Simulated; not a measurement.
Al2O3 (C2/m, No. 12, 10 atoms in the cell; start mp-7048; a measured phase of this formula has another space group), treated with r²SCAN (PAW).

Run with plane-wave cutoff 560 eV, 12×12×6 k mesh (along the axes of the cell as run), Fermi–Dirac smearing 0.01 eV, scalar-relativistic PAW data made under PBE.

Computed at the level's own relaxed cell.

```
CELL_PARAMETERS angstrom
      5.90175    -1.45454     0.00031
      5.90175     1.45454     0.00031
     -1.36539     0.00000     5.45162
ATOMIC_POSITIONS crystal
  Al 0.90952 0.90952 0.20419
  Al 0.09048 0.09048 0.79581
  Al 0.65800 0.65800 0.31732
  Al 0.34200 0.34200 0.68268
  O  0.83930 0.83930 0.89099
  O  0.16070 0.16070 0.10901
  O  0.50486 0.50486 0.74276
  O  0.49514 0.49514 0.25724
  O  0.17346 0.17346 0.56691
  O  0.82654 0.82654 0.43309
```

List the 32 lowest band energies at Γ above −25 eV (eV, relative to the valence band maximum), grouping those that round alike.

At Γ: -20.17, -18.64, -18.52, -18.40, -18.08, -17.87, -6.81, -5.97, -5.16, -5.00, -4.13, -3.07, -2.82, -2.62, -2.48, -2.37 (×2), -1.88, -1.58, -1.51, -1.02, -0.63, -0.53, -0.31, 5.55, 8.32, 8.56, 9.67, 10.78, 10.90, 11.44, 12.44.

A start named mp-… is a Materials Project structure, which need not be a measured phase.
